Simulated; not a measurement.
Worked example: relaxation of the atoms of cubic fluorite ZrO₂ (Fm-3m, 3 atoms in the cell; I4mm once the Zr atom is displaced).

Computed with PBE, PAW files (plane waves).

The change in words: one atom moved by 0.15 angstrom; relax: default → atoms; relax.f_tol: default → 0.002 eV/Å. Reference geometry:
```yaml
crystal:
  lattice:
    - [0.00000, 2.55773, 2.55773]
    - [2.55773, 0.00000, 2.55773]
    - [2.55773, 2.55773, 0.00000]
  atoms:
    - { symbol: Zr, position: [0.00000, 0.00000, 0.00000] }
    - { symbol: O, position: [0.25000, 0.25000, 0.25000] }
    - { symbol: O, position: [0.75000, 0.75000, 0.75000] }
```

Reference input (self-consistent single point, DFT, PBE, plane waves, PAW files): basis.ecutwfc = 420 eV; kpoints.mp_grid.grid = 8 8 8; hamiltonian.xc = pbe; hamiltonian.pseudopotentials = {kind: paw} (the program's default PAW files); scf.occupations.method = fermi_dirac; scf.occupations.width = 0.01 eV. This run's input differs from it in these lines:

```diff
@@ -6,3 +6,3 @@
   atoms:
-    - { symbol: Zr, position: [0.00000000, 0.00000000, 0.00000000] }
+    - { symbol: Zr, position: [0.02932300, 0.02932300, -0.02932300] }
     - { symbol: O, position: [0.25000000, 0.25000000, 0.25000000] }
@@ -18,2 +18,4 @@
   occupations: { method: fermi_dirac, width: 0.01 eV }
+relax:
+  f_tol: 0.002
 output:
```

Output, abridged:

```
   [... SCF lines of the steps left out ...]
relax step   1: F+E_penalty+E_count = -5323.80271597 eV  Δ(F+E_penalty+E_count) = +0.000e0 eV  max|allowed force component| = 7.542e-1 eV/Å  Δτ_max = 0.0000 Å  (6 SCF iters, dr2 threshold 1.00e-7 eV, accepted)
relax step   2: F+E_penalty+E_count = -5323.82139255 eV  Δ(F+E_penalty+E_count) = -1.868e-2 eV  max|allowed force component| = 5.776e-1 eV/Å  Δτ_max = 0.0187 Å  (5 SCF iters, dr2 threshold 3.56e-5 eV, accepted)
relax step   3: F+E_penalty+E_count = -5323.85432959 eV  Δ(F+E_penalty+E_count) = -3.294e-2 eV  max|allowed force component| = 1.464e-2 eV/Å  Δτ_max = 0.0789 Å  (6 SCF iters, dr2 threshold 2.08e-5 eV, accepted)
relax step   4: F+E_penalty+E_count = -5323.85432959 eV  Δ(F+E_penalty+E_count) = -3.992e-9 eV  max|allowed force component| = 1.484e-2 eV/Å  Δτ_max = 0.0000 Å  (3 SCF iters, accepted)
relax step   5: F+E_penalty+E_count = -5323.85435639 eV  Δ(F+E_penalty+E_count) = -2.680e-5 eV  max|allowed force component| = 2.072e-4 eV/Å  Δτ_max = 0.0024 Å  (5 SCF iters, dr2 threshold 1.38e-8 eV, accepted)
relax step   6: F+E_penalty+E_count = -5323.85435640 eV  Δ(F+E_penalty+E_count) = -8.813e-10 eV  max|allowed force component| = 2.332e-4 eV/Å  Δτ_max = 0.0000 Å  (2 SCF iters, accepted)
the relaxation is at rest under the 8 symmetry operations that the run kept from its start: a minimum is not shown …
Stability not checked: this state was not tested for a lower state beside it, because too few of the mixer's solves of this state at the end of the SCF gave a …
Free energy (F): -5323.854356 eV
Internal energy: -5323.854356 eV  (E = F + TS)
E sigma→0 (E₀):  -5323.854356 eV
Fermi energy:    13.522784 eV
--- Forces (eV/Å), atoms counted from 1 ---
  atom   1  Zr     0.00000000     0.00000000    -0.00023404
  atom   2  O     -0.00000000    -0.00000000     0.00011582
   [... lines left out ...]
  F+E_penalty+E_count = -5323.85435640 eV   max|allowed force component| = 2.332e-4 eV/Å
  atoms:
    - { symbol: Zr, position: [0.009781840096358121, 0.009781840096358121, -0.009781840096358121] }
    - { symbol: O, position: [0.259770579951821, 0.259770579951821, 0.240229420048179] }
    - { symbol: O, position: [0.7597705799518211, 0.7597705799518211, 0.7402294200481792] }
```

The run converged. 

Summary of the result:
```
Quantity                                                 Result
------------------------------------------------  -------------
Free energy E − TS (on the zero of these files)   -5323.8544 eV
Top of the valence band (on the code's own zero)       11.86 eV
Gap on the k-point mesh                                 3.32 eV
Pressure                                               0.06 GPa
Relaxation steps                                              6
```

The starting cell has typed, rounded lattice constants, without a prior relaxation at this level. Its lattice was rescaled by up to half a per cent. For this run, on top of that: one atom moved by 0.15 angstrom. The atoms return to the fluorite arrangement, shifted as a whole. The relaxation keeps the symmetry of its start, so its end need not be a minimum: cubic ZrO₂ is the high-temperature phase, and this 3-atom cell can't hold the oxygen shifts that lead to the tetragonal one. The program's pressure includes its estimate of the finite-basis (Pulay) stress.

Keys are those of the program.
